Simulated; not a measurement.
# Cu on the (0001) surface of 4H silicon carbide (H on every top atom; a constructed slab, bottom: 1 H on 1 bottom sites), one in a cell of 33 Å², started at the site 'hollow H-H-H over C at depth 7.2 Å'

Host crystal: 4H silicon carbide, with a band gap (PBE, scalar-relativistic without spin-orbit coupling).

All values below come from PBE (plane waves to 420 eV, PAW).

Set-up: 41 atoms, 10.8 Å thick at the start with caps and adatoms under the adsorbate (thin: gaps and levels are the slab's own); mesh 4x4x1; 0.01 eV smearing; dipole correction on; 20 atoms held, the rest relaxed; symmetry of the start imposed; spin-polarised, ending with about 0.9 μB a cell, a value that depends on the mesh; orders that need a larger cell were not tried, no spin-orbit, no U, no dispersion correction. The slab shows no gap over 0.04 eV on its mesh. At the end it is bonded to 3 H. In PBE it is, or lies within 0.03 eV of, the lowest of the starts that converged.

The adsorption energy against an atom of fcc Cu comes out as 70.3 kcal/mol, the work function of the top face is 3.88 eV and the change of the step from the bottom to the top vacuum level, against the clean slab is 0.33 eV. The energy released by relaxation comes out as 0.053 eV and the height of the binding atom over the mean of the host atoms within 0.3 Å of the top one is 0.722 Å. The nearest host atoms of the binding atom is H at 1.85 Å, H at 1.85 Å, H at 1.85 Å and the largest move of a host atom is 0.09 Å. The cost is very roughly 12 core-minutes.

A negative adsorption energy means that the adsorbate is more stable on the surface than in its reference.
